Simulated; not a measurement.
Method: PBE (plane waves to 420 eV, PAW).

Plane-averaged electrostatic potential energy along the normal, in eV from the Fermi level, for a constructed model of the (111) surface of silicon, (√3x√3)R30° Si adatom at T4 (bottom of the slab: 3 F on 3 bottom sites):

(z (Å), V (eV)): (3.83, 6.12); (4.13, 6.12); (4.42, 6.12); (4.72, 6.12); (5.01, 6.12); (5.31, 6.12); (5.60, 6.12); (5.90, 6.12); (6.19, 6.12); (6.49, 6.10); (6.78, 6.06); (7.08, 5.91); (7.38, 5.39); (7.67, 2.77); (7.96, 0.56); (8.26, 0.03); (8.55, 0.93); (8.85, 0.55); (9.14, -3.30); (9.44, -7.44); (9.73, -10.07); (10.03, -11.49); (10.32, -10.73); (10.62, -8.44); (10.91, -4.82); (11.21, -0.72); (11.50, 1.36); (11.80, 1.42); (12.09, -0.50); (12.39, -4.56); (12.68, -8.38); (12.98, -10.83); (13.27, -11.77); (13.57, -10.36); (13.86, -7.65); (14.16, -3.58); (14.46, 0.15); (14.75, 1.56); (15.04, 1.04); (15.34, -1.67); (15.63, -6.13); (15.93, -9.90); (16.22, -11.60); (16.52, -11.17); (16.81, -8.86); (17.11, -5.85); (17.40, -2.33); (17.70, 0.48); (17.99, 1.17); (18.29, -0.10); (18.58, -2.54); (18.88, -5.83); (19.18, -8.74); (19.47, -11.18); (19.77, -11.76); (20.06, -9.54); (20.36, -5.81); (20.65, -2.03); (20.95, -0.53); (21.24, -0.22); (21.54, 0.27); (21.83, 1.37); (22.12, 2.73); (22.42, 3.55); (22.71, 3.95); (23.01, 4.15); (23.30, 4.24); (23.60, 4.28); (23.89, 4.30); (24.19, 4.30); (24.48, 4.31); (24.78, 4.31); (25.07, 4.31); (25.37, 4.31); (25.66, 4.31)

Set-up: 28 atoms, 13.5 Å thick at the start with caps and adatoms (thin: gaps and levels are the slab's own); mesh 5x5x1; 0.025 eV smearing; dipole correction on; 6 atoms held, the rest relaxed; start symmetry kept, larger cells not searched; spin-polarised, ending with about 0.5 μB a cell, a value that depends on the mesh; orders that need a larger cell were not tried, no spin-orbit, no U. The slab is metallic: counted by bands, filled and empty ones overlap on this mesh. In PBE it is, or lies within 0.01 eV a 1x1 cell of, the lowest of the 2 structures of its composition computed so far; subsurface sites and larger cells were not tried.

**Question.** The surface cell has an area of 38.87 Å². What dipole along the normal does the step between the two vacuum levels imply?

**Answer.** the top vacuum level lies 1.81 eV below the bottom one; p = −ε₀ A ΔV (ε₀ = 0.005526 e/(V·Å)) gives 0.39 e·Å a cell.
